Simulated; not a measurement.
Mo: response to strain

The reference is Mo in the bcc (W type) structure (space group Im-3m, No. 229; relaxed with 0.1 eV smearing).

```yaml
crystal:
  lattice:
    - [-1.57548, 1.57548, 1.57548]
    - [1.57548, -1.57548, 1.57548]
    - [1.57548, 1.57548, -1.57548]
  atoms:
    - { symbol: Mo, position: [0.00000, 0.00000, 0.00000] }
```

Cartesian axes are those of the cell as printed.

Strains are applied to the cell and any free atomic positions relax.

Level of theory: r2SCAN, spin-orbit coupling left out.

Candidates:
(a) uniaxial strain ε_zz = −2.50 %
(b) uniaxial strain ε_zz = −2.00 %
(c) uniaxial strain ε_zz = −3.00 %
(d) uniaxial strain ε_zz = −0.50 %
(e) uniaxial strain ε_zz = −1.50 %

Notes on the quantities. energy relative to the base: free energy F.

Task: Order them by energy relative to the base, highest first.

Result: (c) uniaxial strain ε_zz = −3.00 % (+23 meV/atom), (a) uniaxial strain ε_zz = −2.50 % (+16 meV/atom), (b) uniaxial strain ε_zz = −2.00 % (+10 meV/atom), (e) uniaxial strain ε_zz = −1.50 % (+5.6 meV/atom), (d) uniaxial strain ε_zz = −0.50 % (+0.6 meV/atom)

Stability against distortions was not tested. All final runs are without spin polarisation.
